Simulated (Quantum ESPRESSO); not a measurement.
**Quantum ESPRESSO run on TiCrB4 (P6/mmm, 6 atoms in the cell): self-consistent single point**

Method of the run: LDA (PW92), PseudoDojo standard norm-conserving (LDA) pseudopotentials (plane waves; Quantum ESPRESSO 7.5).

The input file:

```fortran
&CONTROL
   calculation = 'scf'
   prefix = 'ticrb4'
   outdir = './out'
   pseudo_dir = './'
   tprnfor = .true.
   tstress = .true.
/
&SYSTEM
   ibrav = 0
   nat = 6
   ntyp = 3
   ecutwfc = 95
   occupations = 'smearing'
   smearing = 'gaussian'
   degauss = 0.0099958
/
&ELECTRONS
   conv_thr = 1.0d-9
   mixing_beta = 0.3
/
ATOMIC_SPECIES
Ti    47.8670  Ti.upf
Cr    51.9961  Cr.upf
B     10.8100  B.upf
CELL_PARAMETERS {angstrom}
   3.01632977     0.00000000     0.00000000
  -1.50816488     2.61221820     0.00000000
   0.00000000     0.00000000     6.13163000
ATOMIC_POSITIONS {angstrom}
Ti    0.00000000    0.00000000    3.06581500
Cr    0.00000000    0.00000000    0.00000000
B     0.00000000    1.74147880    4.65752483
B     1.50816488    0.87073940    1.47410517
B     1.50816488    0.87073940    4.65752483
B     0.00000000    1.74147880    1.47410517
K_POINTS {automatic}
10 10 5  0 0 0
```

Log, with long lists cut:

```
     Message from routine setup:
     using ibrav=0 with symmetry is DISCOURAGED, use correct ibrav instead
     G-vector sticks info
     --------------------
     sticks:   dense  smooth     PW     G-vecs:    dense   smooth      PW
     Sum         847     847    253                40721    40721    6303

     bravais-lattice index     =            0
     lattice parameter (alat)  =       5.7000  a.u.
     unit-cell volume          =     326.0324 (a.u.)^3
     number of atoms/cell      =            6
     number of atomic types    =            3
     number of electrons       =        38.00
     number of Kohn-Sham states=           23
     kinetic-energy cutoff     =      95.0000  Ry
     charge density cutoff     =     380.0000  Ry
     scf convergence threshold =      1.0E-09
     mixing beta               =       0.3000
     number of iterations used =            8  plain     mixing
     Exchange-correlation= SLA  PW   NOGX NOGC
                           (   1   4   0   0   0   0   0)

     crystal axes: (cart. coord. in units of alat)
               a(1) = (   1.000000   0.000000   0.000000 )
               a(2) = (  -0.500000   0.866025   0.000000 )
               a(3) = (   0.000000   0.000000   2.032812 )

     reciprocal axes: (cart. coord. in units 2 pi/alat)
               b(1) = (  1.000000  0.577350 -0.000000 )
               b(2) = (  0.000000  1.154701  0.000000 )
               b(3) = (  0.000000 -0.000000  0.491930 )

     ./Ti.upf
     Pseudo is Norm-conserving + core correction, Zval = 12.0
     Using radial grid of 1568 points,  6 beta functions with:

     ./Cr.upf
     Pseudo is Norm-conserving + core correction, Zval = 14.0
     Using radial grid of 1600 points,  6 beta functions with:

     ./B.upf
     Pseudo is Norm-conserving + core correction, Zval =  3.0
     Using radial grid of 1498 points,  4 beta functions with:

     atomic species   valence    mass     pseudopotential
     Ti               12.00    47.86700     Ti( 1.00)
     Cr               14.00    51.99610     Cr( 1.00)
     B                 3.00    10.81000     B ( 1.00)

     24 Sym. Ops., with inversion, found

   Cartesian axes

     site n.     atom                  positions (alat units)
         1        Ti     tau(   1) = (   0.0000000   0.0000000   1.0164058  )
         2        Cr     tau(   2) = (   0.0000000   0.0000000   0.0000000  )
         3        B      tau(   3) = (   0.0000000   0.5773503   1.5441033  )
         4        B      tau(   4) = (   0.5000000   0.2886751   0.4887082  )
         5        B      tau(   5) = (   0.5000000   0.2886751   1.5441033  )
         6        B      tau(   6) = (   0.0000000   0.5773503   0.4887082  )

     number of k points=    42  Gaussian smearing, width (Ry)=  0.0100
                       cart. coord. in units 2pi/alat
        k(    1) = (   0.0000000   0.0000000   0.0000000), wk =   0.0040000
        k(    2) = (   0.0000000   0.0000000   0.0983859), wk =   0.0080000
        k(    3) = (   0.0000000   0.0000000   0.1967718), wk =   0.0080000
   [... 39 lines left out ...]

     Dense  grid:    40721 G-vectors     FFT dimensions: (  36,  36,  72)

     Initial potential from superposition of free atoms

     starting charge      37.9967, renormalised to      38.0000

     Self-consistent Calculation

     iteration #  1     ecut=    95.00 Ry     beta= 0.30
     Davidson diagonalization with overlap
     ethr =  1.00E-02,  avg # of iterations =  2.0

     total energy              =    -318.44789344 Ry
     estimated scf accuracy    <       5.99399527 Ry

     iteration #  2     ecut=    95.00 Ry     beta= 0.30
     Davidson diagonalization with overlap
     ethr =  1.00E-02,  avg # of iterations =  6.9

     total energy              =    -318.52106025 Ry
     estimated scf accuracy    <      30.93983777 Ry

     iteration #  3     ecut=    95.00 Ry     beta= 0.30
     Davidson diagonalization with overlap
     ethr =  1.00E-02,  avg # of iterations =  2.5

     total energy              =    -320.40516596 Ry
     estimated scf accuracy    <       0.45185829 Ry

   [... 18 blocks of this kind left out ...]

     iteration # 22     ecut=    95.00 Ry     beta= 0.30
     Davidson diagonalization with overlap
     c_bands:  1 eigenvalues not converged
     ethr =  3.90E-11,  avg # of iterations =  2.2

     total energy              =    -320.56016115 Ry
     estimated scf accuracy    <          3.9E-09 Ry

     iteration # 23     ecut=    95.00 Ry     beta= 0.30
     Davidson diagonalization with overlap
     ethr =  1.03E-11,  avg # of iterations =  5.3

     End of self-consistent calculation

          k = 0.0000 0.0000 0.0000 (  5105 PWs)   bands (ev):

   -55.6206 -40.4139 -27.4414 -27.2598 -27.2598 -17.2507 -16.7582 -16.7582
     1.8030   4.1220   7.6092  12.3549  12.3549  13.1406  13.7599  14.3294
    14.3294  15.0188  15.0188  15.4769  15.4769  17.0054  17.0994

          k = 0.0000 0.0000 0.0984 (  5124 PWs)   bands (ev):

   -55.6206 -40.4139 -27.4412 -27.2598 -27.2598 -17.2514 -16.7582 -16.7582
     1.9450   3.7645   8.1325  12.1575  12.4479  12.4479  14.3510  14.3510
    14.4153  14.4153  14.4910  16.2496  16.2496  16.8259  16.8259

   [... 40 blocks of this kind left out ...]

     the Fermi energy is    16.0101 ev

!    total energy              =    -320.56016115 Ry
     estimated scf accuracy    <          5.6E-11 Ry
     smearing contrib. (-TS)   =      -0.00243659 Ry
     internal energy E=F+TS    =    -320.55772457 Ry

     The total energy is F=E-TS. E is the sum of the following terms:
     one-electron contribution =     -99.07889315 Ry
     hartree contribution      =      70.31830421 Ry
     xc contribution           =     -53.61116975 Ry
     ewald contribution        =    -238.18596588 Ry

     convergence has been achieved in  23 iterations

     Forces acting on atoms (cartesian axes, Ry/au):

     atom    1 type  1   force =     0.00000000    0.00000000    0.00000000
     atom    2 type  2   force =     0.00000000   -0.00000000    0.00000000
     atom    3 type  3   force =     0.00000000    0.00000000    0.00031747
     atom    4 type  3   force =     0.00000000   -0.00000000   -0.00031747
     atom    5 type  3   force =    -0.00000000   -0.00000000    0.00031747
     atom    6 type  3   force =     0.00000000    0.00000000   -0.00031747

     Total force =     0.000635     Total SCF correction =     0.000013

          total   stress  (Ry/bohr**3)                   (kbar)     P=     -137.69
  -0.00092976   0.00000000   0.00000000         -136.77        0.00        0.00
   0.00000000  -0.00092976   0.00000000            0.00     -136.77        0.00
   0.00000000   0.00000000  -0.00094846            0.00        0.00     -139.52

   JOB DONE.
```

The run converged in 23 iterations.

The starting cell comes from a database of computed structures (which also holds hypothetical and non-ambient phases and stackings), without a prior relaxation at this level. Spin polarisation is off. With a pressure of about -14 GPa the cell is away from its equilibrium volume at this level.

Cost on one core of a shared machine: roughly 2 min.
